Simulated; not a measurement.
Start of a relaxation of BC3 on BC3 (staggered as in graphite: half of each layer's atoms face the other layer's, B to B and C to C, and half face ring centres; symmetry holds this registry):

```xyz
16
Lattice="5.1649 0.0000 0.0000 -2.5825 4.4730 0.0000 0.0000 0.0000 21.3500" Properties=species:S:1:pos:R:3 pbc="T T T"
C      1.2309     0.7107     9.0000
C      0.0000     1.4213     9.0000
C      3.9340     0.7107     9.0000
C      1.3515     3.7623     9.0000
C      2.5825     3.0516     9.0000
C     -1.3515     3.7623     9.0000
B      0.0000     2.9820     9.0000
B      2.5825     1.4910     9.0000
C      1.2309     3.6926    12.3500
C      0.0000     4.4033    12.3500
C     -1.2309     3.6926    12.3500
C     -1.2309     2.2713    12.3500
C      0.0000     1.5606    12.3500
C      1.2309     2.2713    12.3500
B      2.5825     1.4910    12.3500
B      0.0000     0.0000    12.3500
```

Computed with PBE+D3(BJ) (plane waves to 420 eV, PAW). Spin–orbit coupling is left out. Its k-point mesh 6×6×1, Fermi–Dirac width 0.01 eV. A dipole correction is on.

Held fixed: the whole cell; free forces relaxed under 0.012 eV/Å.

### Question
What does it relax into, and how much energy is released?

### Answer
The energy falls by 0.031 eV, and the end has space group P-3m1, which the start had and the run cannot lower; the largest move of an atom within the cell is 0.113 Å (C10).

```xyz
16
Lattice="5.1649 0.0000 0.0000 -2.5825 4.4730 0.0000 0.0000 0.0000 21.3500" Properties=species:S:1:pos:R:3 pbc="T T T"
C      1.2297     0.7099     8.8871
C      0.0000     1.4195     8.8877
C      3.9353     0.7099     8.8871
C      1.3531     3.7632     8.8877
C      2.5825     3.0531     8.8871
C     -1.3531     3.7632     8.8877
B      0.0000     2.9820     8.8918
B      2.5825     1.4910     8.8875
C      1.2293     3.6917    12.4623
C      0.0000     4.4019    12.4629
C     -1.2293     3.6917    12.4623
C     -1.2297     2.2720    12.4629
C      0.0000     1.5625    12.4623
C      1.2297     2.2720    12.4629
B      2.5825     1.4910    12.4625
B      0.0000     0.0000    12.4582
```
